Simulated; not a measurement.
Step 2 of the relaxation of Co on the Al site in CoAl (Pm-3m), charge 0: positions (Å) and forces (eV/Å). These are PBE, PAW (plane waves to 420 eV) values and carry that method's errors. 4×4×4 shifted k-points, no spin polarisation. The relaxation began from host sites. No random moves were made, so the site's symmetry is held.

```
54
Lattice="8.5557 0.0000 0.0000 0.0000 8.5557 0.0000 0.0000 0.0000 8.5557" Properties=species:S:1:pos:R:3:forces:R:3 pbc="T T T"
Co     0.0000     0.0000     0.0000    0.0000    0.0000    0.0000
Co     1.4221     1.4221     1.4221   -0.0379   -0.0379   -0.0379
Al     0.0000     0.0000     2.8359    0.0000    0.0000   -0.1960
Co     1.4233     1.4233     4.2779    0.0150    0.0150    0.0000
Al     0.0000     0.0000     5.7198    0.0000    0.0000    0.1960
Co     1.4221     1.4221     7.1336   -0.0379   -0.0379    0.0379
Al     0.0000     2.8359     0.0000    0.0000   -0.1960    0.0000
Co     1.4233     4.2779     1.4233    0.0150    0.0000    0.0150
Al     0.0000     2.8497     2.8497    0.0000    0.0035    0.0035
Co     1.4244     4.2779     4.2779   -0.0034    0.0000    0.0000
Al     0.0000     2.8497     5.7060    0.0000    0.0035   -0.0035
Co     1.4233     4.2779     7.1324    0.0150    0.0000   -0.0150
Al     0.0000     5.7198     0.0000    0.0000    0.1960    0.0000
Co     1.4221     7.1336     1.4221   -0.0379    0.0379   -0.0379
Al     0.0000     5.7060     2.8497    0.0000   -0.0035    0.0035
Co     1.4233     7.1324     4.2779    0.0150   -0.0150    0.0000
Al     0.0000     5.7060     5.7060    0.0000   -0.0035   -0.0035
Co     1.4221     7.1336     7.1336   -0.0379    0.0379    0.0379
Al     2.8359     0.0000     0.0000   -0.1960    0.0000    0.0000
Co     4.2779     1.4233     1.4233    0.0000    0.0150    0.0150
Al     2.8497     0.0000     2.8497    0.0035    0.0000    0.0035
Co     4.2779     1.4244     4.2779    0.0000   -0.0034    0.0000
Al     2.8497     0.0000     5.7060    0.0035    0.0000   -0.0035
Co     4.2779     1.4233     7.1324    0.0000    0.0150   -0.0150
Al     2.8497     2.8497     0.0000    0.0035    0.0035    0.0000
Co     4.2779     4.2779     1.4244    0.0000    0.0000   -0.0034
Al     2.8499     2.8499     2.8499    0.0051    0.0051    0.0051
Co     4.2779     4.2779     4.2779    0.0000    0.0000    0.0000
Al     2.8499     2.8499     5.7058    0.0051    0.0051   -0.0051
Co     4.2779     4.2779     7.1313    0.0000    0.0000    0.0034
Al     2.8497     5.7060     0.0000    0.0035   -0.0035    0.0000
Co     4.2779     7.1324     1.4233    0.0000   -0.0150    0.0150
Al     2.8499     5.7058     2.8499    0.0051   -0.0051    0.0051
Co     4.2779     7.1313     4.2779    0.0000    0.0034    0.0000
Al     2.8499     5.7058     5.7058    0.0051   -0.0051   -0.0051
Co     4.2779     7.1324     7.1324    0.0000   -0.0150   -0.0150
Al     5.7198     0.0000     0.0000    0.1960    0.0000    0.0000
Co     7.1336     1.4221     1.4221    0.0379   -0.0379   -0.0379
Al     5.7060     0.0000     2.8497   -0.0035    0.0000    0.0035
Co     7.1324     1.4233     4.2779   -0.0150    0.0150    0.0000
Al     5.7060     0.0000     5.7060   -0.0035    0.0000   -0.0035
Co     7.1336     1.4221     7.1336    0.0379   -0.0379    0.0379
Al     5.7060     2.8497     0.0000   -0.0035    0.0035    0.0000
Co     7.1324     4.2779     1.4233   -0.0150    0.0000    0.0150
Al     5.7058     2.8499     2.8499   -0.0051    0.0051    0.0051
Co     7.1313     4.2779     4.2779    0.0034    0.0000    0.0000
Al     5.7058     2.8499     5.7058   -0.0051    0.0051   -0.0051
Co     7.1324     4.2779     7.1324   -0.0150    0.0000   -0.0150
Al     5.7060     5.7060     0.0000   -0.0035   -0.0035    0.0000
Co     7.1336     7.1336     1.4221    0.0379    0.0379   -0.0379
Al     5.7058     5.7058     2.8499   -0.0051   -0.0051    0.0051
Co     7.1324     7.1324     4.2779   -0.0150   -0.0150    0.0000
Al     5.7058     5.7058     5.7058   -0.0051   -0.0051   -0.0051
Co     7.1336     7.1336     7.1336    0.0379    0.0379    0.0379
```

The cell's energy here lies 0.011 eV above the relaxed end, reached after 4 steps.
